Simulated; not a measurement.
## By hand: formation energy of AlP (NiAs type, P6₃/mmc) from the elements

Subject: the formation energy of AlP (NiAs type, P6₃/mmc) from the elements. Reaction: P (black phosphorus) + Al (fcc) → AlP (NiAs type). The sign is products less reactants. The value is per atom of the solid.

AlP (NiAs type, P6₃/mmc), 4 atoms in the cell; this is a structure built by hand that this text hasn't matched to a measured one. Conventional cell: a = b = 3.564 Å, c = 5.687 Å, α = β = 90.00°, γ = 120.00°.

Method: PAW, neutral cells at 0 K with nuclei at rest, on structures from PBE+D3(BJ). The program runs with its default PAW set. Other levels take these structures. The lattices are those relaxed with PBE+D3(BJ), so at other levels the solids can be strained, which adds to the spread.

Total energies of the cells in eV, at zero smearing width. They compare only within one column; the weights balance every element.

```tsv
cell	atoms	weight	PBE+D3(BJ)	RPBE
AlP (NiAs type)	4	+2	-2589.47717	-2600.12760
P (black phosphorus)	4	−1	-3024.16021	-3035.41483
Al (fcc)	1	−4	-537.84798	-540.42815
```

PBE+D3(BJ): 2 × (-2589.47717) − (-3024.16021) − 4 × (-537.84798) = -3.402 eV; dividing by 8 atoms gives -0.43 eV/atom.

RPBE: 2 × (-2600.12760) − (-3035.41483) − 4 × (-540.42815) = -3.128 eV; dividing by 8 atoms gives -0.39 eV/atom.

What follows from the PBE+D3(BJ) value: A formula unit of AlP has 2 atoms, so it forms with -0.4253 × 2 = -0.851 eV, or -82.1 kJ/mol at 96.485 kJ/mol per eV.
